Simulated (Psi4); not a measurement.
Psi4 1.11, unrestricted BP86/def2-svp: Cu(Cp)(CO) triplet ([O+]#[C-]->[Cu+].c1cc[cH-]c1), charge 0, multiplicity 3, 13 atoms. The geometry is a generated start, not checked to be a minimum at this level.

```yaml
task: energy
method: bp86
basis: def2-svp
memory: 3 GB
maxiter: 100
keys_of_the_molecule_block: symmetry c1
scf_type: df (default)
e_convergence: 1e-06 (default)
d_convergence: 1e-06 (default)
dft_radial_points: 75 (default)
dft_spherical_points: 302 (default)
basis_functions: 154
grid_points: 275643
```

```xyz
13

Cu     0.5283     0.2172     0.8656
C     -1.3602    -0.3800     0.0275
C     -0.3629    -1.3225    -0.3084
C      0.6247    -0.6595    -1.0719
C      0.2366     0.6925    -1.2049
C     -0.9896     0.8636    -0.5266
H     -2.2796    -0.5928     0.5453
H     -0.3989    -2.3776    -0.0989
H      1.4740    -1.1219    -1.5440
H      0.7425     1.4405    -1.7910
H     -1.5742     1.7669    -0.5023
O      1.9656     0.8651     3.2818
C      1.3937     0.6084     2.3278
```

Charge 0 and multiplicity 3 are set for this test and not shown to be the ground state.

With the defaults (diis_max_vecs = 10, damping_percentage = 0, level_shift = 0, level_shift_cutoff = 0.01, diis = true, scf_initial_accelerator = adiis, soscf = false, soscf_start_convergence = 0.01, guess = auto, which took SAD) it converges in 33 SCF iterations. One run each on 2 threads, with these changes:
- guess = modhuckel
- scf_initial_accelerator = ediis
- level_shift = 0.5, level_shift_cutoff = 0.001
- diis_max_vecs = 3
- guess = sapgau
- damping_percentage = 20
- soscf = true, soscf_start_convergence = 0.001
- damping_percentage = 60, diis = false, scf_initial_accelerator = none
- guess = huckel

### Question
Which runs fail or end elsewhere than the default run?

### Answer
No convergence: diis_max_vecs = 3; damping_percentage = 20; level_shift = 0.5, level_shift_cutoff = 0.001; damping_percentage = 60, diis = false, scf_initial_accelerator = none (the run ends without SCF convergence in 100 iterations). The rest reach the solution of the defaults.

| setting | SCF iterations | JK calls | end |
|---|---|---|---|
| guess = sapgau | 29 | 29 | same solution |
| guess = huckel | 31 | 56 | same solution |
| the defaults | 33 | 34 | same solution |
| scf_initial_accelerator = ediis | 33 | 34 | same solution |
| guess = modhuckel | 45 | 70 | same solution |
| soscf = true, soscf_start_convergence = 0.001 | 51 | 257 | same solution |
| diis_max_vecs = 3 | 100 | 101 | no convergence |
| damping_percentage = 20 | 100 | 101 | no convergence |
| level_shift = 0.5, level_shift_cutoff = 0.001 | 100 | 101 | no convergence |
| damping_percentage = 60, diis = false, scf_initial_accelerator = none | 100 | 101 | no convergence |

An SOSCF iteration holds several JK calls; a Hückel guess adds calls on atoms. 3 further runs of the study ended by our limits or in an error and are left out.
